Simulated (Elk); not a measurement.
Elk run on a sheet of CdI2 (3 atoms in the cell): self-consistent single point.

Method: PBEsol, all-electron FP-LAPW, Elk's shipped species files, default APW+lo basis in Elk.

```yaml
crystal:
  lattice:
    - [4.24000, 0.00000, 0.00000]
    - [-2.12000, 3.67195, 0.00000]
    - [0.00000, 0.00000, 17.44736]
  atoms:
    - { symbol: Cd, position: [0.00030, 0.98927, 0.50256] }
    - { symbol: I, position: [0.33322, 0.66715, 0.59224] }
    - { symbol: I, position: [0.66648, 0.34358, 0.40520] }
```

Reference input (self-consistent single point, DFT, PBE, all-electron FP-LAPW, Elk's shipped species files, default APW+lo basis): xctype = 20; rgkmax = 7; stype = 3; swidth = 0.00367493 Ha; ngridk = 6 6 1; rmtscf = 0.98. This run's input differs from it in these lines:

```diff
@@ -4,3 +4,3 @@
 xctype
-  20
+  22
```

Output, abridged:

```
│ Self-consistent loop started │
│ Loop number : 1 │
 total energy                :     -19821.0653107
│ Loop number : 2 │
 total energy                :     -19821.3358063
RMS change in Kohn-Sham potential (target) :   0.1247227448     (  0.1000000000E-05)
Absolute change in total energy (target)   :   0.2704955185     (  0.1000000000E-03)
│ Loop number : 3 │
 total energy                :     -19821.5868884
RMS change in Kohn-Sham potential (target) :   0.1202729909     (  0.1000000000E-05)
Absolute change in total energy (target)   :   0.3187060523     (  0.1000000000E-03)
│ Loop number : 4 │
   [... lines left out ...]
Absolute change in total energy (target)   :   0.7906444807E-05 (  0.1000000000E-03)
│ Loop number : 22 │
 total energy                :     -19825.8236157
RMS change in Kohn-Sham potential (target) :   0.1530066852E-05 (  0.1000000000E-05)
Absolute change in total energy (target)   :   0.7436467786E-04 (  0.1000000000E-03)
│ Loop number : 23 │
 total energy                :     -19825.8236561
RMS change in Kohn-Sham potential (target) :   0.6228146037E-06 (  0.1000000000E-05)
Absolute change in total energy (target)   :   0.2187212522E-04 (  0.1000000000E-03)
Convergence targets achieved

│ Loop number : 24 │

Energies :
 Fermi                       :    -0.611599415420E-01
 total energy                :     -19825.8236544

Density of states at Fermi energy :   0.5677081749E-03
 (states/Hartree/unit cell)

Estimated indirect band gap :   0.9222564367E-01
 from k-point      1 to k-point     22
Estimated direct band gap   :   0.9944991859E-01
 at k-point     22

Charges :
 core                        :    102.0000000
 valence                     :    52.00000000
 interstitial                :    5.977700414
 muffin-tins (core leakage)
  species :    1 (Cd)
   atom    1                 :    46.44280489     (  0.3273928732E-03)
  species :    2 (I)
   atom    1                 :    50.79917274     (  0.2754155639E-03)
   atom    2                 :    50.78032196     (  0.2749899347E-03)
 total in muffin-tins        :    148.0222996
 total calculated charge     :    153.9917720
 total charge                :    154.0000000
 error                       :   0.8228022888E-02

│ Self-consistent loop stopped │
```

The run converged in 24 iterations. The count includes the last loop, which Elk runs after its targets are met. Against the reference run the gap on the mesh goes from 2.555 to 2.510 eV.

The starting cell was generated: these elements placed on a structure prototype, without a prior relaxation; it need not be a known phase or ordering of this composition. Its atoms were displaced at random. Spin-orbit coupling is off. Values depend on the basis (sphere radii, cutoffs, local orbitals), which need not be converged.

Cost on one core of a shared machine: roughly 3 min.
